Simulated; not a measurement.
A computed series for FeS2: response to strain

Take FeS2 (space group Pnnm, No. 58; a = 4.367 Å, b = 5.333 Å, c = 3.344 Å; non-magnetic) as the base. Axes: x, y, z lie along a, b, c of the conventional cell.

Strains are applied to the cell and any free atomic positions relax; under biaxial strain the out-of-plane vector relaxes too.

The values are results of Kohn–Sham DFT with the PBEsol functional, run with PAW and 420 eV plane waves, without spin-orbit coupling, earlier PAW set, not measurements.

Notes on the quantities. pressure: mean of the normal stresses, compression positive.

```json
[
 {"variant": "base", "smallest direct gap": "1.23 eV", "pressure": "0.0 kbar", "gap character": "indirect, k = (3/8, 0, 0) in the run's primitive reciprocal basis → T"},
 {"variant": "biaxial strain −1.07 %, plane normal [001], relaxed out of plane", "smallest direct gap": "(withheld)", "pressure": "28.7 kbar", "gap character": "indirect, k = (3/8, 0, 0) in the run's primitive reciprocal basis → T"},
 {"variant": "biaxial strain +3.21 %, plane normal [001], relaxed out of plane", "smallest direct gap": "0.96 eV", "pressure": "-70.1 kbar", "gap character": "–"},
 {"variant": "isotropic strain −5.34 %", "smallest direct gap": "(withheld)", "pressure": "(withheld)", "gap character": "indirect, k = (3/8, 0, 0) in the run's primitive reciprocal basis → Γ"},
 {"variant": "isotropic strain +0.74 %", "smallest direct gap": "1.18 eV", "pressure": "-36.4 kbar", "gap character": "indirect, k = (3/8, 0, 0) in the run's primitive reciprocal basis → T"},
 {"variant": "tensor shear ε_xy = −2.93 %", "smallest direct gap": "1.09 eV", "pressure": "7.2 kbar", "gap character": "indirect, Y₂–Γ (22 % along) → D"},
 {"variant": "tensor shear ε_xy = +0.28 %", "smallest direct gap": "1.22 eV", "pressure": "0.1 kbar", "gap character": "indirect, Y₂–Γ (22 % along) → D"}
]
```

**Question.** Complete the table.

**Answer.** 
- biaxial strain −1.07 %, plane normal [001], relaxed out of plane, smallest direct gap: 1.29 eV
- isotropic strain −5.34 %, smallest direct gap: 1.37 eV
- isotropic strain −5.34 %, pressure: 419.9 kbar

Whether these cells are dynamically stable was not tested. Starting moments died away, wholly or in part, for the base; another magnetic solution may exist. All final runs are without spin polarisation. Labels are those of the standard path for the cell's own space group.
